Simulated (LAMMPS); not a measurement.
An MD run on a melt of Cu (fcc) with 75 % of Cu sites Ni, 2048 atoms, cooled from 2290 K to 300 K at 1e+14 K/s, at zero pressure.

Level of theory: classical MD, pair style eam, the elements' _smf7.eam files (smf7), run in LAMMPS.

```tsv
r (Å)	g(r), Cu-Ni	g(r), Ni-Ni	g(r), Cu-Cu
2.100	0.000	0.000	0.000
2.140	0.000	0.001	0.000
2.180	0.002	0.015	0.009
2.220	0.026	0.121	0.079
2.260	0.119	0.496	0.365
2.300	0.425	1.44	0.954
2.340	1.02	2.87	2.33
2.380	1.97	4.43	3.66
2.420	2.94	5.33	4.50
2.460	3.83	5.51	5.28
2.500	4.14	5.11	5.65
2.540	4.24	4.34	4.99
2.580	3.71	3.47	4.58
2.620	3.25	2.69	3.77
2.660	2.68	2.06	3.07
2.700	2.13	1.60	2.53
2.740	1.76	1.23	1.99
2.780	1.36	0.959	1.61
2.820	1.15	0.785	1.40
2.860	0.947	0.650	1.06
2.900	0.761	0.547	0.935
2.940	0.668	0.479	0.765
2.980	0.565	0.417	0.752
3.020	0.528	0.367	0.582
3.060	0.447	0.356	0.539
3.100	0.419	0.333	0.555
3.140	0.394	0.303	0.512
3.180	0.387	0.291	0.508
3.220	0.364	0.296	0.445
3.260	0.339	0.300	0.491
3.300	0.349	0.296	0.424
3.340	0.361	0.313	0.429
3.380	0.374	0.328	0.385
3.420	0.369	0.343	0.419
3.460	0.375	0.374	0.420
3.500	0.412	0.390	0.396
3.540	0.419	0.402	0.413
3.580	0.456	0.427	0.413
3.620	0.479	0.461	0.435
3.660	0.488	0.497	0.503
3.700	0.538	0.518	0.480
3.740	0.564	0.552	0.507
3.780	0.592	0.592	0.488
3.820	0.644	0.640	0.492
3.860	0.664	0.721	0.538
3.900	0.739	0.802	0.558
3.940	0.773	0.889	0.599
3.980	0.839	1.00	0.669
4.020	0.930	1.09	0.727
4.060	1.01	1.20	0.865
4.100	1.13	1.30	0.908
4.140	1.19	1.35	1.04
4.180	1.31	1.45	1.12
4.220	1.36	1.45	1.21
4.260	1.44	1.51	1.31
4.300	1.43	1.52	1.41
4.340	1.47	1.48	1.48
4.380	1.49	1.48	1.39
4.420	1.45	1.46	1.45
4.460	1.43	1.41	1.41
4.500	1.43	1.36	1.44
4.540	1.41	1.31	1.35
4.580	1.36	1.26	1.31
4.620	1.33	1.26	1.37
4.660	1.31	1.27	1.27
4.700	1.30	1.28	1.22
4.740	1.32	1.28	1.31
4.780	1.34	1.32	1.29
4.820	1.33	1.34	1.35
4.860	1.35	1.34	1.33
4.900	1.33	1.29	1.34
4.940	1.32	1.25	1.30
4.980	1.28	1.17	1.26
5.020	1.22	1.11	1.27
5.060	1.13	1.02	1.15
5.100	1.04	0.951	1.14
5.140	0.985	0.892	1.03
5.180	0.902	0.798	1.01
5.220	0.852	0.757	0.964
5.260	0.768	0.703	0.860
5.300	0.726	0.657	0.749
5.340	0.675	0.609	0.711
5.380	0.645	0.601	0.693
5.420	0.641	0.579	0.646
5.460	0.603	0.575	0.642
5.500	0.595	0.554	0.563
5.540	0.599	0.567	0.595
5.580	0.599	0.582	0.576
5.620	0.596	0.601	0.577
5.660	0.630	0.612	0.584
5.700	0.647	0.650	0.670
5.740	0.671	0.690	0.618
5.780	0.698	0.731	0.684
5.820	0.742	0.775	0.634
5.860	0.767	0.821	0.699
5.900	0.814	0.876	0.706
5.940	0.879	0.925	0.760
5.980	0.929	0.967	0.825
6.020	0.969	1.01	0.893
6.060	1.01	1.07	0.899
6.100	1.07	1.12	0.949
6.140	1.11	1.17	0.985
```

Read from the full data:
- state found: glass
- first peak of g(r), Cu-Ni: 2.52 Å, height 4.2
- coordination number of Cu by Ni: 9.2 (counted to 3.34 Å)
- coordination number of Ni by Cu: 3.06 (counted to 3.34 Å)
- first peak of g(r), Ni-Ni: 2.46 Å, height 5.5
